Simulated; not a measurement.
# Cu_Ga+Ga_Cu (chalcopyrite CuGaSe2 host)

The numbers are results of PBE, PAW (plane waves to 420 eV), not measurements. Details: 64-site cell; 2×2×2 shifted k-points; start: the Ga site; Cu 4.00 Å away; no Hubbard U; the functional closes the host's gap; energies good to tenths of an eV; relaxed from one start, so a lower configuration may exist.

Neighbours after relaxation, in Å: of the Ga atom: Se 2.44, Se 2.50, Se 2.50, Se 2.52; of the Cu atom: Se 2.40, Se 2.40, Se 2.40, Se 2.44.

Formation energies E_f are those of the neutral cell. No atoms are exchanged, so E_f doesn't depend on chemical potentials.

The name describes the start; the neighbours show where the atoms ended.

| charge | moment (μB) | largest move off a lattice site (Å) | E_f, elements in their reference phases (eV) |
|---|---|---|---|
| 0 | not spin-polarised | 0.19 | 0.86 |

All states together cost roughly 50 core-minutes.
